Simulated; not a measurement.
Mo2N, element substitutions

The parent structure is Mo2N in the anti-anatase structure (space group I4_1/amd, No. 141; a = 4.2551 Å, c = 7.9255 Å).

Each row replaces one element on all its sites; cell and atoms are relaxed.

All numbers come from r2SCAN, scalar-relativistic without spin-orbit coupling, earlier PAW set.

Candidates:
(a) N → Cl
(b) N → As
(c) N → Bi

Base values:

```
Quantity               Value
-------------------  -------
Lattice parameter a  4.255 Å
```

**Question.** Order them by lattice parameter a, lowest first.

**Answer.** (b) N → As (4.993 Å), (a) N → Cl (5.101 Å), (c) N → Bi (5.255 Å)

Stability against distortions was not tested. As relaxed here, Mo2Cl, Mo2As and BiMo2 are hypothetical phases, not in the database extracts checked. No Hubbard U is applied, and correlation can decide whether such a compound is a metal. The final runs are not spin-polarised.
